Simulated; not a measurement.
Consider the following.

```
CELL_PARAMETERS angstrom
      0.00000     2.85601     2.84173
      2.85601     0.00000     2.84173
      2.85601     2.85601     0.00000
ATOMIC_POSITIONS crystal
  Ca 0.00000 0.00000 0.00000
  S  0.50000 0.50000 0.50000
```

No spin polarisation.

Computed with PBE, PAW, 420 eV (no spin-orbit coupling). k-mesh 10×10×10 (Γ-centred); smearing 0.05 eV (Fermi–Dirac).

Q: Estimate the pressure (mean of the normal stresses, compression positive).

A: 0.28 GPa.

Q: What gap character does the calculation give?

A: Indirect, Γ → M.

Q: What is the computed smallest direct gap?

A: 3.17 eV.

Q: What is the computed electron mass?

A: 1.4 mₑ along k, 0.31 mₑ across (at X).

The cells carry an imposed strain or load. Effective masses come from finite differences of ±0.01 Å⁻¹. Along k means along the line from Γ to the band edge. No phonon test of stability was made. The cell was made from CaS in the rock salt structure (space group Fm-3m, No. 225) by this change: uniaxial strain ε_zz = −0.50 %.
